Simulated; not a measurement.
# Worked sum: energy of the reaction between neutral defects in H21C20 (Fm-3)

Consider the energy of the reaction between neutral defects in H21C20 (Fm-3). Reaction: cell B + Li (bcc) → cell A. Negative: the products are lower in energy.

A: the primitive cell (41 sites) of H21C20 (Fm-3), a crystal of dodecahedrane cages C20H20 with one more H at each centre, here with Li in place of the central H (20 C at 2.18 Å); the cell holds one cage, so every cage is filled with Li and this isn't a dilute defect; the host is a structure built by hand that this text hasn't matched to a measured one; an odd number of electrons; spin state with PBE: no moments.

B: the same primitive cell with the central H site empty amid 20 C, so that every cage is empty: plain crystalline dodecahedrane, C20H20, held at the lattice of H21C20; the host is a structure built by hand that this text hasn't matched to a measured one; spin state with PBE: run without spin.

Method: PAW, neutral cells at 0 K with nuclei at rest, on structures from PBE+D3(BJ). The program runs with its PAW set soft_1. Other levels take these structures. The lattices are those relaxed with PBE+D3(BJ), so at other levels the solids can be strained, which adds to the spread. Larger cells are relaxed from a start prepared with the learned potential CHGNet, on a coarser mesh till forces fall under 0.03 eV/Å, which some starts already meet. Space groups of crystals are read within 0.01 Å. Cell A has symmetry Fm-3 within 0.02 Å and got no random move, so less symmetric positions, which may lie lower, weren't tried. Cell B has symmetry Fm-3 within 0.02 Å and got no random move, so less symmetric positions, which may lie lower, weren't tried.

Total energies of the cells in eV, at zero smearing width. They compare only within one column; the weights balance every element.

| cell | atoms | weight | r2SCAN+D4 | LDA |
|---|---|---|---|---|
| A: H21C20:Li_H | 41 | +1 | -5557.59689 | -5373.22290 |
| B: H21C20:V_H | 40 | −1 | -5355.54076 | -5173.92452 |
| Li (bcc) | 1 | −1 | -205.12524 | -201.63886 |

r2SCAN+D4: (-5557.59689) − (-5355.54076) − (-205.12524) = 3.069 eV.

LDA: (-5373.22290) − (-5173.92452) − (-201.63886) = 2.340 eV.

What follows from the r2SCAN+D4 value: Per mole of the reaction as written, 3.069 eV × 96.485 = 296.1 kJ.
